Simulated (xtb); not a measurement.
xtb 6.7.1, GFN1-xTB: Ni(NMe2)(fmdH)(OH2)2 (C[N](C)[Ni]1(<-[OH2])(<-[OH2])[NH]C=[NH]->1), charge 0, multiplicity 3, 22 atoms. The geometry is a generated start, not checked to be a minimum at this level.

```
Quantity                  Result
-----------------  -------------
run flags                 --grad
method                  GFN1-xTB
--acc                1 (default)
--etemp (K)        300 (default)
basis functions               68
valence electrons             62
```

```xyz
22

Ni    -0.3971     0.1213     0.2541
N      0.6560    -0.5340    -1.1696
C      2.0619    -0.3619    -1.3866
C      0.0604    -1.3582    -2.1837
H      2.5650    -1.3366    -1.4874
H      2.2481     0.1960    -2.3172
H      2.5107     0.1839    -0.5586
H      0.2132    -0.9138    -3.1785
H      0.5207    -2.3583    -2.2021
H     -1.0104    -1.4626    -2.0090
C      0.2590     1.2554     2.3885
N     -0.8109     0.4928     2.3329
N      0.8387     1.5354     1.2490
H      0.6260     1.6699     3.3431
H     -1.2239     0.2680     3.2317
H      1.6824     2.0914     1.2982
O     -1.9958     1.6361    -0.2093
H     -1.4122     2.3338    -0.5264
H     -2.1173     1.7854     0.7391
O     -1.7943    -1.6541     0.4312
H     -2.2803    -1.2717     1.1701
H     -1.2000    -2.3183     0.7907
```

Charge 0 and multiplicity 3 are set for this test and not shown to be the ground state. GFN-xTB has no spin term: --uhf 2 sets the occupations alone.

One run each on 1 thread. Values of broydamp tried: 0.02, 0.05, 0.1, 0.2, 0.4 (default), 0.6, 0.8, 1.

**Question.** Predict the course of the SCC iterations along this series.

**Answer.** Fewest SCC iterations, within one of each other: 0.1 with 15, 0.2 with 15, 0.4 (default) with 15, 0.6 with 16. The count rises to 27 at 0.02. All converge to one solution.

```csv
broydamp,SCC iterations,end
0.02,27,same solution
0.05,21,same solution
0.1,15,same solution
0.2,15,same solution
0.4 (default),15,same solution
0.6,16,same solution
0.8,17,same solution
1,18,same solution
```
